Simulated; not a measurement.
**The (111) surface of alpha cristobalite (a metastable polymorph) in its 1x1 cell (cut with top plane O, bottom plane O), outermost plane spacing 0.29 Å in the ideal cut (one of several cuts of this face) (in the relaxation 2 O–Si bonds formed)**

All values below come from PBE (plane waves to 420 eV, PAW).

Model: 51-atom slab, O34Si17, 13.4 Å thick at the start, 4x4x1 mesh, Fermi-Dirac 0.025 eV, dipole correction, all atoms relaxed; held to the start's symmetry, so lower structures may exist; no spin, no spin-orbit, no U.

The surface energy (mean of both faces) is 1.65 J/m² and the surface energy before relaxation comes out as 2.87 J/m². The ionisation potential (bulk valence edge below the top vacuum level) is 9.05 eV and the electron affinity (the ionisation potential less the bulk band gap) is 3.54 eV. The gap of the slab on its k-mesh is 1.51 eV, the highest filled level below the top vacuum level comes out as 6.72 eV and the energy released by relaxation is 8.70 eV. The cost is about 70 core-minutes (a rough figure).
